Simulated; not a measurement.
Pyrite PtAs₂ was calculated with r²SCAN+rVV10 (plane waves, PAW).

Settings: plane-wave cutoff 560 eV, 6×6×6 k mesh, Fermi–Dirac smearing 0.01 eV, scalar-relativistic PAW data made under PBE.

Cell (relaxed at this level):

```cif
data_As8Pt4
_chemical_formula_sum 'As8 Pt4'
_space_group_name_H-M_alt 'Pa-3'
_space_group_IT_number 205
_space_group_name_Hall '-P 2ac 2ab 3'
_cell_length_a 5.99004
_cell_length_b 5.99004
_cell_length_c 5.99004
_cell_angle_alpha 90.000
_cell_angle_beta 90.000
_cell_angle_gamma 90.000
loop_
_atom_site_label
_atom_site_type_symbol
_atom_site_symmetry_multiplicity
_atom_site_Wyckoff_symbol
_atom_site_fract_x
_atom_site_fract_y
_atom_site_fract_z
_atom_site_occupancy
As1 As 8 c 0.38385 0.38385 0.38385 1
Pt1 Pt 4 a 0.00000 0.00000 0.00000 1
```

Task: Give the computed smallest direct gap on the k points sampled, bulk modulus B0, band gap and direct gap at Γ.

Result: 
* **smallest direct gap on the k points sampled**: 1.19 eV
* **bulk modulus B0**: 158 GPa
* **band gap**: 0.42 eV
* **direct gap at Γ**: 1.82 eV

Note: the bulk modulus comes from volumes at which shape and atoms were relaxed.

Spin–orbit coupling is not included; with these elements it can move the gap by several tenths of an eV or more.

Cost on a shared machine: around 12 core-minutes (rough).
